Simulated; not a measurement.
```
CELL_PARAMETERS angstrom
     -0.18829     5.43210     5.48057
      0.19241    -5.42283     5.47873
      5.65388    -5.62400     0.00301
ATOMIC_POSITIONS crystal
  Hf 0.22964 0.96867 0.96207
  Hf 0.72964 0.46867 0.96207
  La 0.21858 0.47300 0.99359
  La 0.71858 0.97300 0.99359
  Hf 0.73564 0.97567 0.46160
  Hf 0.23564 0.47567 0.46160
  La 0.73153 0.48570 0.49375
  La 0.23153 0.98570 0.49375
  O  0.45786 0.11524 0.37392
  O  0.95786 0.61524 0.37392
  F  0.33206 0.55797 0.72668
  F  0.83206 0.05797 0.72668
  F  0.64690 0.37022 0.22784
  F  0.14690 0.87022 0.22784
  O  0.08846 0.24573 0.87461
  O  0.58846 0.74573 0.87461
  O  0.81290 0.65134 0.71700
  O  0.31290 0.15134 0.71700
  O  0.82767 0.11259 0.22615
  O  0.32767 0.61259 0.22615
  O  0.09133 0.87793 0.72595
  O  0.59133 0.37793 0.72595
  O  0.55344 0.89194 0.21684
  O  0.05344 0.39194 0.21684
```

Method: r2SCAN (plane waves to 500 eV, PAW). No spin–orbit coupling. Its k-point mesh 4×4×4, Fermi–Dirac width 0.01 eV.

Task: Give the composition and order of this alloy cell, and its volume, bond lengths and gap.

Result: A 24-atom cell of (Hf,La)(O,F)O started in the polar orthorhombic (Pca2_1) structure, site fractions Hf 0.500, La 0.500, O 0.500, F 0.500, short-range order -0.50 among the nearest mixed sites of the first mixed sublattice (0 is random, a negative value favours unlike neighbours), space group P1 at the end.
volume per atom: 13.52 Å³
La–O bonds (within 1.22 times the sum of covalent radii): 2.454 Å on average, from 2.393 to 2.530 (24)
Hf–O bonds (within 1.22 times the sum of covalent radii): 2.108 Å on average, from 1.971 to 2.222 (20)
F–Hf bonds (within 1.22 times the sum of covalent radii): 2.374 Å on average, from 2.280 to 2.477 (8)
F–La bonds (within 1.22 times the sum of covalent radii): 2.583 Å on average, from 2.494 to 2.672 (8)
check of the structure type: not passed: over a tenth of the atoms count other neighbours than the ideal type within 1.2 times their shortest bond (scaled by covalent radii), so no mixing enthalpy is given
r2SCAN gap over the mesh and listed points off it: 4.48 eV
